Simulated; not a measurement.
Starting geometry of a relaxation of a model of amorphous Si₂₆O₃₆C₈, as a machine-learned potential (CHGNet) left it. It is a model cell: composition and starting density were chosen by hand, and all elements were melted together.

```
CELL_PARAMETERS angstrom
     10.19413     0.00000     0.00000
      0.00000    10.19413     0.00000
      0.00000     0.00000    10.19413
ATOMIC_POSITIONS crystal
  Si 0.01604 0.56859 0.68780
  Si 0.75277 0.42995 0.14986
  Si 0.03276 0.87415 0.91259
  Si 0.51904 0.48998 0.41773
  Si 0.83227 0.69544 0.02433
  Si 0.18781 0.86599 0.30625
  Si 0.83269 0.12910 0.11998
  Si 0.63884 0.27566 0.56564
  Si 0.40064 0.34357 0.19639
  Si 0.79091 0.65500 0.47711
  Si 0.14152 0.20981 0.08270
  Si 0.37054 0.95158 0.08150
  Si 0.94944 0.08981 0.70381
  Si 0.49267 0.19127 0.80300
  Si 0.58831 0.38969 0.99134
  Si 0.08283 0.35952 0.31278
  Si 0.88675 0.85804 0.26415
  Si 0.61487 0.85190 0.58469
  Si 0.82518 0.35605 0.76991
  Si 0.24669 0.15902 0.66377
  Si 0.11384 0.60695 0.46622
  Si 0.27801 0.15214 0.36161
  Si 0.37730 0.72332 0.52561
  Si 0.24082 0.86328 0.69103
  Si 0.25398 0.37445 0.86396
  Si 0.80128 0.06294 0.45432
  O  0.71862 0.38594 0.65168
  O  0.18596 0.02164 0.34661
  O  0.98183 0.73443 0.97441
  O  0.15715 0.53751 0.60526
  O  0.57789 0.16744 0.66802
  O  0.94672 0.60398 0.52844
  O  0.43097 0.57513 0.51994
  O  0.30499 0.00793 0.67387
  O  0.29167 0.84916 0.18478
  O  0.14568 0.83970 0.55981
  O  0.49399 0.82316 0.47938
  O  0.58983 0.23823 0.92018
  O  0.75757 0.45327 0.31712
  O  0.42358 0.47448 0.29011
  O  0.84901 0.19720 0.76660
  O  0.11961 0.51704 0.33524
  O  0.71146 0.72110 0.59913
  O  0.09619 0.14594 0.71726
  O  0.80252 0.80957 0.13938
  O  0.35571 0.75297 0.68383
  O  0.33977 0.48724 0.94876
  O  0.16318 0.83877 0.82563
  O  0.93010 0.05748 0.54658
  O  0.78966 0.90643 0.80099
  O  0.84757 0.55163 0.09711
  O  0.83310 0.28780 0.16055
  O  0.52098 0.34240 0.48434
  O  0.04220 0.83797 0.24578
  O  0.68856 0.96373 0.49826
  O  0.24431 0.20708 0.50907
  O  0.84740 0.01719 0.30074
  O  0.73849 0.20855 0.45780
  O  0.96288 0.42150 0.72310
  O  0.21903 0.06277 0.01912
  O  0.14336 0.32143 0.96681
  O  0.84342 0.77738 0.39118
  C  0.22402 0.27427 0.23264
  C  0.68974 0.53978 0.38757
  C  0.41434 0.42397 0.03651
  C  0.90529 0.94231 0.79760
  C  0.34015 0.26189 0.76857
  C  0.20919 0.76179 0.45531
  C  0.00310 0.09810 0.08060
  C  0.08691 0.01057 0.01792
```

Calculation: PBE, scalar-relativistic without spin-orbit coupling (plane waves to 420 eV, PAW). Sampling: the zone centre alone; Fermi-Dirac width 0.02 eV; no spin polarisation. One k-point is coarse where levels lie close to the Fermi energy, as here: forces can move by some tenths of an eV/Å on a denser mesh. The cell is held.

Bonds are counted up to Si-Si 2.60 Å, Si-O 2.10 Å, Si-C 2.19 Å, O-O 1.58 Å, O-C 1.76 Å, C-C 1.78 Å. Two cations that share two anions don't count as bonded, nor two that share one unless they lie closer than Si-Si 2.38 Å, Si-C 2.00 Å, C-C 1.63 Å.

### Question
What does the relaxation do?

### Answer
The energy falls by 128 meV/atom in 75 steps, and the largest force component goes from 2.53 to 0.020 eV/Å. The calculation finished and met its thresholds. Stress components of up to 2.3 GPa stay. Mean coordination at one set of cut-offs (metal atoms count anions alone where O, N, F or Cl are present): Si 3.42 to 3.65, O 2.03 to 2.06, C 3.25 to 3.38. A later run seeded with moments kept them and lay lower, so this end isn't the lowest state found.

### Question
How do the atoms move (Å, apart from the cell's own change and a common shift)?

### Answer

```tsv
atom	dx	dy	dz
Si12	0.72	-0.53	1.90
O42	0.60	-0.52	1.38
O30	-1.23	0.64	0.57
Si1	-1.25	0.51	0.51
O59	-1.16	0.47	0.49
O52	0.58	0.89	-0.65
Si7	0.16	0.96	-0.65
O32	0.11	-0.23	-1.14
O51	-0.56	0.62	-0.75
Si16	0.38	-0.36	0.91
Si15	0.43	-0.87	-0.20
Si18	0.64	-0.37	0.63
O39	-0.55	0.25	-0.76
O38	-0.20	-0.90	-0.18
O43	0.81	-0.47	-0.06
Si5	0.28	0.51	-0.69
Si25	0.68	-0.16	0.54
O62	-0.55	-0.25	-0.64
C65	0.43	-0.72	-0.03
Si19	-0.75	-0.14	0.01
Si2	0.00	0.41	-0.63
O47	0.73	0.00	0.19
O37	-0.28	-0.09	-0.68
O55	0.44	-0.41	0.42
O45	0.19	0.41	-0.57
O48	0.55	0.37	0.21
O58	-0.43	-0.46	-0.26
O27	-0.40	-0.34	-0.26
Si10	0.16	-0.25	-0.49
Si8	-0.34	-0.33	-0.31
O31	-0.29	-0.35	-0.30
O50	0.33	-0.19	0.38
O61	0.34	0.29	0.25
Si21	-0.24	-0.13	0.43
O29	0.41	0.23	-0.05
Si3	0.41	0.23	-0.01
O35	-0.01	-0.17	0.44
O46	0.28	0.31	-0.21
Si22	0.12	-0.45	0.04
O53	-0.28	-0.17	-0.30
C69	0.01	0.43	-0.10
O28	-0.31	-0.11	0.14
O49	-0.11	0.34	-0.02
C70	0.01	0.35	0.05
C68	-0.20	-0.11	0.26
C63	0.24	-0.09	0.24
Si14	-0.14	-0.16	-0.27
Si11	0.17	0.22	0.20
Si17	-0.17	-0.03	-0.29
Si6	-0.25	-0.13	0.18
C66	0.30	0.07	0.07
O36	0.00	0.01	0.31
C64	-0.09	-0.22	-0.19
Si24	0.22	0.19	0.03
O60	-0.02	0.22	0.18
O34	0.06	0.25	-0.08
O54	-0.16	-0.18	0.02
Si9	-0.17	0.18	0.02
Si20	-0.11	0.20	0.01
Si26	-0.03	-0.22	-0.02
O40	-0.02	0.18	-0.12
O57	-0.07	-0.19	0.05
O44	-0.07	0.16	0.07
O56	-0.17	0.04	-0.06
C67	0.02	0.16	-0.04
Si23	-0.01	0.02	-0.15
Si13	-0.08	0.12	0.00
O41	-0.09	0.10	0.03
O33	0.12	0.04	0.04
Si4	-0.09	-0.07	-0.03
```
